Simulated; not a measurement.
We consider antifluorite Na2O, described by LDA (plane waves, PAW).

Numerical settings: plane-wave cutoff 520 eV, 10×10×10 k mesh, Fermi–Dirac smearing 0.01 eV, scalar-relativistic PAW data made under PBE.

Energies at three volumes about the minimum:

```csv
V (Å³/atom),E − E_lowest (meV/atom)
12.893,0.98
13.157,0.00
13.420,0.89
```

Question: Fit a parabola by hand: where is the minimum, what lattice constant follows, and what is the bulk modulus?

Answer: Slopes: (0.00 − 0.98)/(13.157 − 12.893) = -3.712 and (0.89 − 0.00)/(13.420 − 13.157) = 3.384 meV/Å³. Curvature E″ = 2 × (3.384 − (-3.712))/(13.420 − 12.893) = 26.930 meV/Å⁶. From the middle of the first interval, the slope vanishes at V0 = 13.0250 − (-3.712)/26.930 = 13.163 Å³/atom. B = V0 E″ = 13.163 × 26.930 meV/Å³ × 0.1602 GPa per meV/Å³ = 56.8 GPa. With 12 atoms in the cube, a = (12 × 13.163)^(1/3) = 5.406 Å. The full Birch–Murnaghan fit to all volumes gives V0 = 13.158 Å³/atom and B0 = 57.1 GPa.

Measured, for comparison: lattice constant a 5.55 Å (room temperature, not corrected to a static lattice; as tabulated in Shukla et al. (1998), arXiv:cond-mat/9803380).
